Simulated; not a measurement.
## Dislocation cores: Na (bcc), 1/2<111> screw dipole

Computed with PBE (plane waves to 420 eV, PAW).

Two lines of opposite Burgers vector (3.637 Å) along the third cell vector, in a periodic array with alternating signs; 72 atoms, 1 lattice period(s) along the line, lines started 22.290 Å apart from the isotropic elastic field, cell sheared by the plastic strain and held. Neutral cell; one period admits no reconstruction along the line. Start: easy core. k-points: Γ-centred 1×1×11 mesh; occupations: Fermi-Dirac, 0.10 eV; spin polarisation not allowed. Scalar-relativistic, no spin-orbit coupling.

Only a few starting structures were tried, so a lower one may exist.

The energy over the perfect cell per length of line (core and elastic energy of this array) comes out as 0.010 eV/Å. The distance between the nearest two lines after relaxation comes out as 16.9 Å. The pressure of the held cell comes out as 0.02 GPa, the place of the lines against their start is within 1.6 Å and the number of neighbours within 4.321 Å is 11 for 1 atom, 12 for 42 atoms, 13 for 19 atoms, 14 for 10 atoms. The mean Na-Na distance (least to greatest) is 3.817 Å (3.566 to 4.319).
